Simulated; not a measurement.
Consider GaN in the wurtzite structure (space group P6_3mc, No. 186; a = 3.1831 Å, c = 5.1836 Å).

The change: In replaces 75.0 % of the Ga, ordered in a cell of 8 atoms (starting symmetry P3m1) and fully relaxed.

The other end (x = 1) is InN in the wurtzite structure (space group P6_3mc, No. 186): 15.59 Å³/atom, r2SCAN gap 0.07 eV, which is well below the measured one.

Levels (PAW): r2SCAN (500 eV, no SOC); HSE06 (420 eV, no SOC).

The geometry is relaxed with r2SCAN.

r2SCAN band gap: 0.28 eV

With HSE06 at the same geometry, the band gap increases by 0.68 eV, from 0.28 eV to 0.96 eV.

Single points use the geometry relaxed with r2SCAN. Each cell is one ordered arrangement of few atoms, which overstates ordering effects compared with a random alloy. Whether these cells are dynamically stable was not tested. The zero or small gap of In3GaN4 and InN can change with the level of theory.
